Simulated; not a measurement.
Here is the system:

```
CELL_PARAMETERS angstrom
     -2.82565     2.82565     5.19742
      2.82565    -2.82565     5.19742
      2.82565     2.82565    -5.19742
ATOMIC_POSITIONS crystal
  Ag 0.75000 0.25000 0.50000
  Ag 0.00000 0.00000 0.00000
  Ga 0.25000 0.75000 0.50000
  Ga 0.50000 0.50000 0.00000
  S  0.15659 0.12500 0.53159
  S  0.59341 0.62500 0.46841
  S  0.37500 0.84341 0.96841
  S  0.87500 0.40659 0.03159
```

No spin polarisation.

Computed with PBEsol, spin-orbit coupling left out. Settings: 8×8×8 k-points, 0.05 eV Fermi–Dirac smearing.

Problem. Predict the electron mass, hole mass, space group and gap character.

Solution. 
* **Electron mass**: 0.12 mₑ along z, 0.14 mₑ across (at Γ)
* **Hole mass**: 0.15 mₑ along z, 1.1 mₑ across (at Γ)
* **Space group**: I-42d (No. 122)
* **Gap character**: direct at Γ

The cells carry an imposed strain or load. Effective masses come from finite differences of ±0.01 Å⁻¹. Whether these cells are dynamically stable was not tested. The cell was made from GaAgS2 in the chalcopyrite structure (space group I-42d, No. 122) by this change: uniaxial strain ε_zz = −0.99 %.
